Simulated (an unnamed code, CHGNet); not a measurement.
**Equilibrium volume per atom of Al₂O₃ (C2/m, No. 12, 10 atoms in the cell; start mp-7048; a measured phase of this formula has another space group) at several levels of theory**

No measured value is used here.

```json
[
 {"level (code)": "CHGNet-r²SCAN", "value (Å³/atom)": "9.34"},
 {"level (code)": "LDA (unnamed code)", "value (Å³/atom)": "9.16"},
 {"level (code)": "PBE (unnamed code)", "value (Å³/atom)": "[?]"},
 {"level (code)": "PBE-D4 (unnamed code)", "value (Å³/atom)": "9.45"}
]
```

### Question
Complete the blanks.

### Answer

- PBE (unnamed code), value (Å³/atom): 9.66

CHGNet-r²SCAN, LDA, PBE, PBE-D4: the relaxation could not lower the start's symmetry, so the cell can be a saddle point above a distorted one. The unnamed code's density-functional and Hartree–Fock values are scalar-relativistic unless marked +SOC, with PAW data made under PBE.

Machine-learned potentials (CHGNet-r²SCAN) are trained on DFT data: a solid inside that data is no test of them.

A start named mp-… is a Materials Project structure, which need not be a measured phase.
